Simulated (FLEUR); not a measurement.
Worked example: self-consistent single point of HoTe (Fm-3m, 2 atoms in the cell) in FLEUR.

Computed with PBEsol, all-electron FLAPW (FLEUR), scalar-relativistic valence in FLEUR.

```yaml
crystal:
  lattice:
    - [0.00000, 3.04044, 3.04044]
    - [3.04044, 0.00000, 3.04044]
    - [3.04044, 3.04044, 0.00000]
  atoms:
    - { symbol: Ho, position: [0.00000, 0.00000, 0.00000], spin: 4.0 }
    - { symbol: Te, position: [0.50000, 0.50000, 0.50000] }
```
(The spins are starting values, not results.)

Reference input (self-consistent single point, DFT, PBEsol, all-electron FLAPW (FLEUR), scalar-relativistic valence): Kmax = 3.8 1/bohr; GmaxXC = 15.2 1/bohr; xcFunctional = PBEs; jspins = 2; l_soc = F; mode = hist; fermiSmearingEnergy = 0.00367493 Htr; mesh (inpgen div1-3) = 4 4 4; inpgen gamma flag = true; Gmax = 15.2 1/bohr; numbands = 0; maxIterBroyd = 40. This run's input differs from it in these lines:

```diff
@@ -15,3 +15,3 @@
 &exco xctyp='PBEs' /
-&kpt div1=4 div2=4 div3=4 gamma=t /
+&kpt div1=7 div2=7 div3=7 /
 &end /
@@ -35,3 +35,3 @@
    <cell>
-      <bzIntegration valenceElectrons="37.0" mode="hist" fermiSmearingEnergy="0.00367493">
+      <bzIntegration valenceElectrons="37.0" mode="gauss" fermiSmearingEnergy="0.00036749">
          <kPointListSelection listName="default-1"/>
```

The program printed (abridged):

```
 Iteration:     1   Distance:      77.38056889 me/bohr^3
 Iteration:     2   Distance:      12.33315511 me/bohr^3
 Iteration:     3   Distance:      11.99895543 me/bohr^3
 Iteration:     4   Distance:      12.30723427 me/bohr^3
 Iteration:     5   Distance:      12.26364398 me/bohr^3
   [... 71 lines left out ...]
 Iteration:    77   Distance:       0.00020325 me/bohr^3
 Iteration:    78   Distance:       0.00012837 me/bohr^3
 Iteration:    79   Distance:       0.00030174 me/bohr^3
 Iteration:    80   Distance:       0.00038249 me/bohr^3
 Run finished successfully
 Stop message:
   all done

[file out, last iteration]
             iter=     80
[...]
          total density-effective poten   -3.2938216854E+04
          total charge density-energy d   -4.4112398575E+02
 Updated energy parameters for spin:           1
 Updated energy parameters for spin:           2
[...]
 fermi energy and band-weighting factors:

[...]
   [... lines left out ...]
          first approx. to ef    (T=0)  :   0.343907 htr   (energy of the highest occ. eigenvalue)
          total moment                 =     3.27988
 Direct bandgap for spin            1 :    6.6703084098290677E-002  Htr
 Direct bandgap for spin            2 :    4.2812113998869084E-005  Htr
 ---->    free energy=                    -19418.5855344754 htr
   [... lines left out ...]
 ***** TOTAL FORCES ON ATOMS *****
 TOTAL FORCE FOR ATOM TYPE=  1  X=  0.000   Y=  0.000   Z=  0.000
                       FX_TOT= 0.000000 FY_TOT= 0.000000 FZ_TOT= 0.000000
 TOTAL FORCE FOR ATOM TYPE=  2  X=  5.746   Y=  5.746   Z=  5.746
                       FX_TOT= 0.000000 FY_TOT= 0.000000 FZ_TOT= 0.000000
No new postions, force convergence required= 0.00001; max force distance= 0.00000
---->    distance of charge densities for spin  1                 it=   80:     0.000001 me/bohr**3
---->    distance of charge densities for spin  2                 it=   80:     0.000382 me/bohr**3
---->    distance of charge densities for it=   80:     0.000382 me/bohr**3
---->    distance of spin densities for it=   80:     0.000382 me/bohr**3
GENERALIZED ANDERSON MIXING: alpha=   0.05000 History-length=1
     ******* it= 80  is completed********
```

The run ended unconverged after 80 iterations, its limit: the density distance was still above the threshold of 0.00001 me/bohr^3, although the program reports a successful finish. With mode gauss the program counts no entropy term, so the line "free energy" holds the internal energy.

The starting cell comes from a database of computed structures (which also holds hypothetical and non-ambient phases and stackings), without a prior relaxation at this level. Its lattice was rescaled by up to half a per cent. Spin-orbit coupling is off. The order is ferromagnetic, and no Hubbard U acts on the open 4f shell of Ho, which a plain semilocal functional describes poorly. Values depend on the basis (sphere radii, cutoffs, local orbitals), which need not be converged.

Cost on one core of a shared machine: roughly 6 min.
